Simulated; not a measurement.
# What uniaxial strain ε_xx = −3.00 % does to MoTe2

The reference is MoTe₂ (space group P6_3/mmc, No. 194; a = 3.497 Å, c = 13.696 Å; layered, stacked along the Cartesian z axis). Axes: x lies along a and z along c of the hexagonal cell.

Perturbation: uniaxial strain ε_xx = −3.00 %, all other strain components held at zero; the atoms relax in the strained cell.

Calculations: PBE-D3(BJ) (PAW, scalar-relativistic without spin-orbit coupling). Settings: 11×11×3 k-points, 0.05 eV Fermi–Dirac smearing.

| quantity | base | changed | shift |
|---|---|---|---|
| volume per atom | 24.17 Å³ | 23.44 Å³ | -0.73 Å³ |
| energy relative to the base (free energy F) | 0 meV/atom | +10 meV/atom | +10 meV/atom |
| band gap | 0.60 eV | 0.38 eV | -0.22 eV |
| gap character | – | indirect, Y → Σ₀–Γ (38 % along) | – |
| smallest direct gap | 1.03 eV | 0.89 eV | -0.14 eV |
| electron mass | – | 0.63 mₑ along y, 0.39 mₑ across (off the special points) | – |
| hole mass | – | 0.36 mₑ along x, 0.65 mₑ along y, 0.77 mₑ along z (at M) | – |
| stress (xx, yy, zz, yz, xz, xy; compression positive) | – | (4.62, 0.88, 0.51, 0.00, 0.00, 0.00) GPa | – |

Final structure:

```yaml
crystal:
  lattice:
    - [3.39174, 0.00000, 0.00000]
    - [-1.69587, 3.02818, 0.00000]
    - [0.00000, 0.00000, 13.69594]
  atoms:
    - { symbol: Te, position: [0.66432, 0.32864, 0.38401] }
    - { symbol: Te, position: [0.33568, 0.67136, 0.88401] }
    - { symbol: Te, position: [0.33568, 0.67136, 0.61599] }
    - { symbol: Te, position: [0.66432, 0.32864, 0.11599] }
    - { symbol: Mo, position: [0.66651, 0.33302, 0.75000] }
    - { symbol: Mo, position: [0.33349, 0.66698, 0.25000] }
```

Spin-orbit coupling, missing from the scalar runs, can matter with Te. Masses are band curvatures over ±0.01 Å⁻¹ around the edge. Whether these cells are dynamically stable was not tested. The D3 term's C6 switches between coordination references near this geometry, which can add small steps to energies. Labels are those of the standard path for the cell's own space group.
